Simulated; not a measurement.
Consider the energy of one form of WC over another. The value is E(A) − E(B), in meV per atom.

A: WC (P-6m2), 2 atoms in the cell; spin state with PBE: run without spin, k-point mesh 12×18×18 on the run's own vectors.
```
CELL_PARAMETERS angstrom
      0.00000     0.00000     2.84692
      2.92189     0.00000     0.00000
     -1.46094     2.53043     0.00000
ATOMIC_POSITIONS crystal
  W  0.00000 0.00000 0.00000
  C  0.50000 0.66667 0.33333
```

B: WC (rock salt, Fm-3m), 2 atoms in the cell; this is a cell from a database of computed structures that this text hasn't matched to a measured one; spin state with PBE: run without spin, k-point mesh 14×14×14 on the run's own vectors.
```yaml
crystal:
  lattice:
    - [0.00000, 2.19010, 2.19010]
    - [2.19010, 0.00000, 2.19010]
    - [2.19010, 2.19010, 0.00000]
  atoms:
    - { symbol: W, position: [0.00000, 0.00000, 0.00000] }
    - { symbol: C, position: [0.50000, 0.50000, 0.50000] }
```

All numbers come from an electronic-structure code, plane waves with PAW, the program's default PAW set, cutoff 420 eV. The structures are at rest with PBE. Neutral cells; Fermi-Dirac smearing of at most 0.05 eV in the solids, energies taken to zero width. A dispersion term (D3(BJ), or D4 for r2SCAN) was computed beside these levels and is taken off wherever the name lacks it. No zero-point or thermal terms. The runs are scalar-relativistic, without spin-orbit coupling. No phonons were computed, so the higher form may be unstable once its symmetry is let go.

Problem. Give the value at the level PBE.

Solution. -450 meV/atom for A less B, so WC (P-6m2) (A) lies lower.
